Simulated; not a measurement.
H2O on the 1x1 (01-12) surface of corundum (cut with top plane 2 O), one in a 1x1 cell, energies for each (24.9 Å²). Energies are against H2O(g), without zero-point or thermal terms; each row is named by its start.

Host crystal: corundum, with a band gap (PBE, scalar-relativistic without spin-orbit coupling).

All values below come from PBE with D3(BJ) dispersion (plane waves to 420 eV, PAW).

Model: 33-atom slab, 9.1 Å thick at the start under the adsorbate (thin: gaps and levels are the slab's own), 4x4x1 mesh, Fermi-Dirac 0.01 eV, dipole correction, 14 atoms held, the rest relaxed; each run with such symmetry as its start has; no spin, no spin-orbit, no U.

A negative adsorption energy means that the adsorbate is more stable on the surface than in its reference. Starts that drift may end in the same place. Heights count from the host atoms within 0.3 Å of the top one.

| starting site | E_ads (eV) | height (Å) | nearest host atom (Å) | bonded to | change of the vacuum step (eV) | lateral drift (Å) |
|---|---|---|---|---|---|---|
| top O | -1.06 | 1.63 | Al 2.02 | Al | -1.15 | 1.9 |
| top Al | -1.06 | 1.63 | Al 2.02 | Al | -1.15 | 0.4 |
| over O at depth 0.9 Å | -1.50 | (withheld) | Al 1.95 | Al | (withheld) | 1.4 |

### Question
Fill in the missing entries.

### Answer

- over O at depth 0.9 Å, height (Å): 1.29
- over O at depth 0.9 Å, change of the vacuum step (eV): -1.01
